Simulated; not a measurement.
# CdTe: biaxial strain −4.00 %, plane normal [111], relaxed out of plane

Consider CdTe in the zinc blende structure (space group F-43m, No. 216; a = 6.558 Å). Axes: x, y, z lie along the cube axes.

The change: biaxial strain −4.00 %, plane normal [111], relaxed out of plane (Cartesian); in-plane vectors clamped, the third vector and the atoms free.

The values are results of Kohn–Sham DFT with the r2SCAN functional, run with PAW and 500 eV plane waves, no spin-orbit coupling, earlier PAW set, not measurements. k-mesh 9×9×9 (Γ-centred); smearing 0.05 eV (Fermi–Dirac).

Volume per atom: 33.58 Å³ (base 35.26 Å³)
Space group: R3m (No. 160) (base F-43m (No. 216))
Shortest interatomic distance: 279.4 pm (base 284.0 pm)
Energy relative to the base (free energy F): +27 meV/atom
Band gap: 1.07 eV (base 1.16 eV)
Gap character: direct at Γ (base direct at Γ)
Electron mass (principal values): 0.081, 0.10, 0.10 mₑ (at Γ) (base 0.089 mₑ (at Γ))
Valence-band top at Γ (three highest levels, from the VBM): 0.00, 0.00, -0.49 eV (base 0.00, 0.00, 0.00 eV)
Valley order (the lowest conduction-band minima on the path, energy above the VBM, named in the base's zone): Γ 1.07 eV; L along [1-11] 1.90 eV; X along [100] 2.40 eV (base Γ 1.16 eV; L along ⟨111⟩ 2.20 eV)
Out-of-plane strain: +3.35 %
Ratio −ε⊥/ε∥: 0.84

Spin-orbit coupling, missing from the scalar runs, can matter with Te. Effective masses come from finite differences of ±0.01 Å⁻¹. One number stands for values within 4 % of each other. No phonon test of stability was made. Labels are those of the standard path for the cell's own space group.
